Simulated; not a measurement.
An input (r2SCAN+rVV10, without spin-orbit coupling):

Input:
```yaml
crystal:
  lattice:
    - [2.455382047, 0, 0]
    - [-1.2276910235, 2.1264232287, 0]
    - [0, 0, 24.1252815631]
  atoms:
    - { symbol: C, position: [0, 0, 0.5697661252] }
    - { symbol: C, position: [0, 0, 0.4302338748] }
    - { symbol: C, position: [0.3333333333, 0.6666666667, 0.4302165914] }
    - { symbol: C, position: [0.6666666667, 0.3333333333, 0.5697834086] }
basis: { ecutwfc: 500, ecutrho_ratio: 4, xc_grid: 4, fft_grid_basis: typed }
kpoints: { mp_grid: { grid: [15, 15, 2] } }
hamiltonian:
  xc: r2scan
  dispersion: rvv10
  pseudopotentials: { kind: paw }
scf: { occupations: { method: fermi_dirac, width: 0.05 } }
relax: { f_tol: 0.01, max_steps: 60, cell: { stress_tol: 0.02, p_target: 0.3 } }
output: { forces: true, stress: true }
checkpoint: { write: state.ck, write_every: 1000 }
```

**Question.** Which symmetry and how many k-points will the program report, and about how many plane waves at Γ?

**Answer.** Space group P-3m1 (ITA 164) with 12 operations, k-points 54 of 450, and 3261 plane waves at Γ.

The 15×15×2 k-mesh was kept from the long starting cell and is coarse along z for the much shorter, gapless final one. From pressure 0.3 GPa on, the axis ratios lie over 15 % from the base's, so the cell there is far from its starting form. Load acts through the strain it causes; cell and atoms are relaxed under it. No phonon test of stability was made. Along this pressure series the structure jumps between 0 GPa and pressure 0.3 GPa; cells beyond that are another form of it. The cell was made from C (space group P-3m1, No. 164; a cell from a computed database, its experimental status unchecked; layered, stacked along the Cartesian z axis) by this change: pressure 0.3 GPa. The starting cell is a graphene bilayer with vacuum between its periodic copies. Under the load the vacuum closes, and the relaxed cell is AB-stacked graphite (P6_3/mmc).
